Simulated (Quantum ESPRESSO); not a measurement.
A working Quantum ESPRESSO input for Ag6HgNO11 (Fmm2, 19 atoms in the cell) (DFT, PBEsol, plane waves, GBRV 1.5 ultrasoft (PBESOL) pseudopotentials):

```fortran
&CONTROL
    calculation = 'scf'
    prefix = 'pwscf'
    outdir = './tmp'
    pseudo_dir = './'
    tprnfor = .true.
    tstress = .true.
/
&SYSTEM
    ibrav = 0
    celldm(1) = 13.918935575
    nat = 19
    ntyp = 4
    ecutwfc = 40
    ecutrho = 320
    occupations = 'smearing'
    smearing = 'gaussian'
    degauss = 0.0073499
/
&ELECTRONS
    conv_thr = 1.0d-10
/
ATOMIC_SPECIES
Ag   107.8682  ag_pbesol_v1.4.uspp.F.UPF
Hg   200.5920  hg_pbesol_v1.uspp.F.UPF
N     14.0070  n_pbesol_v1.2.uspp.F.UPF
O     15.9990  o_pbesol_v1.2.uspp.F.UPF
CELL_PARAMETERS {alat}
   0.000000000     0.702655668     0.711530050
   0.688745297     0.000000000     0.711530050
   0.688745297     0.702655668     0.000000000
ATOMIC_POSITIONS {crystal}
Ag    0.500350000    0.004170000    0.499650000
Ag    0.004170000    0.500350000    0.995830000
Ag    0.001260000    0.001260000    0.498740000
Ag    0.501260000    0.501260000    0.998740000
Ag    0.997360000    0.499740000    0.500260000
Ag    0.499740000    0.997360000    0.002640000
Hg    0.998980000    0.998980000    0.001020000
N     0.527340000    0.527340000    0.472660000
O     0.143350000    0.137990000    0.575450000
O     0.137990000    0.143350000    0.143210000
O     0.856790000    0.424550000    0.862010000
O     0.424550000    0.856790000    0.856650000
O     0.147780000    0.574140000    0.136100000
O     0.574140000    0.147780000    0.141980000
O     0.858020000    0.863900000    0.425860000
O     0.863900000    0.858020000    0.852220000
O     0.358560000    0.575960000    0.424040000
O     0.575960000    0.358560000    0.641440000
O     0.651120000    0.651120000    0.348880000
K_POINTS {automatic}
3 3 3  0 0 0
```

The run converged in 24 iterations: free energy E − TS -30667.0225 eV; Fermi level (on the code's own zero) 7.59 eV; pressure -13.11 GPa; largest force (vector length) 1.812 eV/Å. Each of these slips is then made, one at a time:

(1)
```diff
+    input_dft = 'tb09'
```

(2)
```diff
-    ecutwfc = 40
-    ecutrho = 320
+    ecutwfc = 20
+    ecutrho = 160
```

Predict the outcome of each change.


(1) A functional that needs a library missing from this build. The program stopped before any SCF iteration.
```
Error in routine set_dft_from_name (2):
libxc needed for this functional
```

(2) An energy in the wrong unit. The run converged in 23 iterations without an error; against the sound input the free energy rises by 6.06 eV/atom, the pressure goes from -13.11 to -321.9 GPa and the largest force goes from 1.812 to 1.040 eV/Å.

The starting cell comes from a database of computed structures (which also holds hypothetical and non-ambient phases and stackings), without a prior relaxation at this level. Its lattice was rescaled by a random factor within 2.5 % of one. In the base run, with a pressure of about -13 GPa the cell is away from its equilibrium volume at this level. In the base run, forces exceed 1 eV/Å.

Left out of this page: 5 runs of the series outside the window shown, repeating another row's setting, or not comparable.
